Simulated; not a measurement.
## Rh, response to strain

Start from Rh in the fcc (Cu type) structure (space group Fm-3m, No. 225; a = 3.8320 Å; relaxed with 0.1 eV smearing).

Strains are applied to the cell and any free atomic positions relax.

The values are results of PBE (plane waves to 420 eV, PAW, no spin-orbit coupling), not measurements.

Candidates:
(a) isotropic strain +2.00 %
(b) isotropic strain +2.50 %
(c) isotropic strain +0.50 %

Notes on the quantities. energy relative to the base: free energy F.

Task: Order them by energy relative to the base, lowest first.

Result: (c) isotropic strain +0.50 % (+2.5 meV/atom), (a) isotropic strain +2.00 % (+37 meV/atom), (b) isotropic strain +2.50 % (+57 meV/atom)

Stability against distortions was not tested. The final runs are not spin-polarised. Rh lies near a magnetic instability that expansion can trigger; it was not tested.

The program is a code for electronic structure.
